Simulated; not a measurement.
## Fault energy of cubic Ru on sliding a {111} slip plane along <112>

Cell of 9 layers at fixed height, atoms free along the normal alone. Materials are held in the type named, stable or not.

Level of theory: PBE (plane waves to 420 eV, PAW). Scalar-relativistic, without spin–orbit coupling; the runs are not spin-polarised.

```tsv
slide (a/6<112>)	γ (mJ/m²)
0.2	215
0.4	515
0.5	540
0.6	425
0.8	-140
1.25	?
```

Fill in the missing entries.


- 1.25, γ (mJ/m²): 155
